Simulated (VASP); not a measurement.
# SnS2: energy against strain

SnS2 (1T layered, P-3m1, 25.944 Å³/atom and stress up to 0.13 GPa in the relaxed cell, c along z) under an equal strain ε along x and y, with z held. PBE in VASP (plane waves, PAW), 480 eV, 10×10×6 Γ-centred mesh, Gaussian smearing 0.05 eV; ions are relaxed, or left where forces stay under 0.02 eV/Å, within the symmetry of each cell. Against the start cell, which lies near the measured one, the relaxed cell differs by 14.3 % in volume and 11.1 % in c; the values below rest on it.

Here s stands for strain and y for E less E0.

```
strain (%)  E less E0 (meV/atom)
----------  --------------------
-3.00                          ?
-1.50                       5.24
-1.00                       2.35
-0.50                       0.62
0.00                        0.00
0.50                        0.44
1.00                        1.92
1.50                        4.37
```

Question: Fit y against s with a parabola, and predict the withheld value at s = -3.00.

Answer: Least squares gives y = -0.002 - 0.2607·s + 2.1367·s². Residuals (row less fit): 0.043, -0.045, -0.043, 0.002, 0.038, 0.046, -0.045; standard error 0.053 (degrees of freedom: 4). Twice the quadratic coefficient over the volume, 2 × 2.1367 meV × 10⁴ × 0.1602 / 25.944 Å³, is the elastic constants 2(C11 + C12) = 264 ± 3 GPa (± standard error of the fit, which holds the terms cut off). At the withheld row, y = -0.002 - 0.2607 × (-3.0) + 2.1367 × (-3.0)² = 20.010 meV/atom. The calculation gives 21.26 meV/atom, 1.250 meV/atom above the prediction (5.9 % of the range of y in the table). The row lies outside the fitted rows, so this is an extrapolation. From the scatter of the fitted rows alone, a prediction at this place has a standard error of 0.203 meV/atom, so the miss is 6.2 times that.

A polynomial of degree 3 through the 12 other runs of the series gives 21.22 there, so most of the miss is curvature that the fit leaves out. For SnS2: without a dispersion term in the relaxation, distances and binding between the weakly bound layers, chains or molecules are unreliable, and so is what depends on them. Rows are the converged runs of the series near zero and its far end, less any whose ions stayed unrelaxed beside relaxed ones; series whose fitted rows scatter by over a few per cent of the range, as at a crossing or softening among them, aren't shown in this form. Most that stay on the fit to the last digits aren't either.
